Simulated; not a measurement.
A structure of fcc Pt (1 1 1) on rutile SnO2 (1 0 1) (film strained to the substrate, started from cuts of the bulks and a machine-learned relaxation; slabs Sn8O20 and Pt16, which can lie off the formulas) off equilibrium:

```xyz
44
Lattice="5.8130 0.0000 -0.0357 0.0000 4.8274 -0.0934 1.7910 -1.2630 21.6357" Properties=species:S:1:pos:R:3 pbc="T T T"
Sn     0.2581    -0.1220     2.4952
Sn     3.1653     2.2727     2.4314
O      3.3251     3.6499     0.9657
O      4.6548     1.0761     1.4825
O      0.4279     3.2856     0.9745
O      1.7421     1.0471     1.5099
Sn     2.1050    -0.0898     5.1667
Sn     5.0012     2.3519     5.1047
O      4.7526     3.3716     3.3504
O      0.4877     0.9415     4.2988
O      1.8479     3.6453     3.3636
O      3.3963     1.2842     4.2737
Sn     3.8897    -0.0095     7.8825
Sn     0.9865     2.3943     7.8118
O      0.8246     3.3390     5.9747
O      2.2309     0.9186     7.0056
O      3.7357     3.7920     5.9659
O      5.1354     1.4148     6.9837
Sn     5.7708     0.0066    10.5331
Sn     2.7513     2.4699    10.5029
O      2.6739     3.3317     8.5891
O      4.0142     0.9292     9.7525
O      5.5684     3.8689     8.5797
O      1.1243     1.4665     9.6692
O      4.4986     3.3655    11.2122
O      5.7741     1.0507    12.4270
O      1.5593     3.8969    11.2740
O      3.0688     1.6096    12.5627
Pt     4.7185     2.6776    13.1272
Pt     1.8396     2.2956    14.1430
Pt     3.2964    -0.2300    14.2323
Pt     6.2205    -0.1723    14.0343
Pt     4.7916     0.7683    16.2307
Pt     7.6827     0.6642    16.3313
Pt     3.3756     3.0990    16.3531
Pt     6.1947     3.1506    16.1734
Pt     4.8176    -0.8710    18.7021
Pt     7.6932    -0.8775    18.6717
Pt     3.3758     1.4669    18.5555
Pt     6.2573     1.5279    18.4789
Pt     4.8742     2.0505    20.7200
Pt     7.7680     2.2516    20.6772
Pt     3.5113    -0.2847    21.0411
Pt     6.4149    -0.2179    21.0109
```

Computed with PBE (plane waves to 420 eV, PAW). Spin–orbit coupling is left out; the runs are not spin-polarised. Its k-point mesh 5×6×1, Fermi–Dirac width 0.05 eV.

Problem. What forces act on the atoms (eV/Å, in the order given), and what is the pressure?

Solution. 
```json
[
 {"atom": "Sn1", "Fx": "-0.086", "Fy": "-0.083", "Fz": "0.830"},
 {"atom": "Sn2", "Fx": "-0.007", "Fy": "0.082", "Fz": "0.781"},
 {"atom": "O3", "Fx": "-0.395", "Fy": "-0.411", "Fz": "-0.798"},
 {"atom": "O4", "Fx": "-0.044", "Fy": "0.000", "Fz": "-0.499"},
 {"atom": "O5", "Fx": "-0.387", "Fy": "0.317", "Fz": "-0.822"},
 {"atom": "O6", "Fx": "-0.015", "Fy": "0.031", "Fz": "-0.624"},
 {"atom": "Sn7", "Fx": "0.039", "Fy": "-0.101", "Fz": "0.508"},
 {"atom": "Sn8", "Fx": "-0.010", "Fy": "0.126", "Fz": "0.468"},
 {"atom": "O9", "Fx": "0.043", "Fy": "0.105", "Fz": "-0.487"},
 {"atom": "O10", "Fx": "0.016", "Fy": "-0.197", "Fz": "-0.386"},
 {"atom": "O11", "Fx": "0.006", "Fy": "-0.091", "Fz": "-0.505"},
 {"atom": "O12", "Fx": "0.009", "Fy": "0.194", "Fz": "-0.407"},
 {"atom": "Sn13", "Fx": "-0.045", "Fy": "-0.062", "Fz": "-0.508"},
 {"atom": "Sn14", "Fx": "0.021", "Fy": "-0.005", "Fz": "-0.419"},
 {"atom": "O15", "Fx": "-0.026", "Fy": "-0.040", "Fz": "0.015"},
 {"atom": "O16", "Fx": "0.019", "Fy": "-0.023", "Fz": "-0.027"},
 {"atom": "O17", "Fx": "-0.016", "Fy": "0.030", "Fz": "-0.008"},
 {"atom": "O18", "Fx": "0.012", "Fy": "0.015", "Fz": "-0.012"},
 {"atom": "Sn19", "Fx": "0.387", "Fy": "0.065", "Fz": "-0.390"},
 {"atom": "Sn20", "Fx": "-0.079", "Fy": "-0.102", "Fz": "-0.494"},
 {"atom": "O21", "Fx": "-0.010", "Fy": "-0.143", "Fz": "0.387"},
 {"atom": "O22", "Fx": "0.061", "Fy": "0.068", "Fz": "0.295"},
 {"atom": "O23", "Fx": "-0.134", "Fy": "0.229", "Fz": "0.399"},
 {"atom": "O24", "Fx": "0.024", "Fy": "-0.109", "Fz": "0.383"},
 {"atom": "O25", "Fx": "0.005", "Fy": "-0.244", "Fz": "0.936"},
 {"atom": "O26", "Fx": "0.415", "Fy": "-0.493", "Fz": "-0.029"},
 {"atom": "O27", "Fx": "-0.021", "Fy": "0.063", "Fz": "0.312"},
 {"atom": "O28", "Fx": "-0.487", "Fy": "-0.309", "Fz": "0.540"},
 {"atom": "Pt29", "Fx": "0.272", "Fy": "0.123", "Fz": "-0.196"},
 {"atom": "Pt30", "Fx": "0.041", "Fy": "-0.229", "Fz": "-0.164"},
 {"atom": "Pt31", "Fx": "-0.194", "Fy": "0.534", "Fz": "-0.808"},
 {"atom": "Pt32", "Fx": "-0.324", "Fy": "0.374", "Fz": "-0.115"},
 {"atom": "Pt33", "Fx": "0.235", "Fy": "0.027", "Fz": "0.377"},
 {"atom": "Pt34", "Fx": "-0.083", "Fy": "0.032", "Fz": "0.340"},
 {"atom": "Pt35", "Fx": "-0.131", "Fy": "0.281", "Fz": "-0.267"},
 {"atom": "Pt36", "Fx": "0.143", "Fy": "-0.093", "Fz": "-0.092"},
 {"atom": "Pt37", "Fx": "0.200", "Fy": "-0.355", "Fz": "-0.218"},
 {"atom": "Pt38", "Fx": "0.053", "Fy": "-0.073", "Fz": "-0.200"},
 {"atom": "Pt39", "Fx": "0.114", "Fy": "0.217", "Fz": "-0.077"},
 {"atom": "Pt40", "Fx": "-0.107", "Fy": "0.053", "Fz": "0.350"},
 {"atom": "Pt41", "Fx": "0.411", "Fy": "0.705", "Fz": "0.614"},
 {"atom": "Pt42", "Fx": "0.313", "Fy": "-0.370", "Fz": "0.746"},
 {"atom": "Pt43", "Fx": "-0.262", "Fy": "0.033", "Fz": "0.198"},
 {"atom": "Pt44", "Fx": "0.021", "Fy": "-0.167", "Fz": "0.075"}
]
```

Pressure: -2.03 GPa.
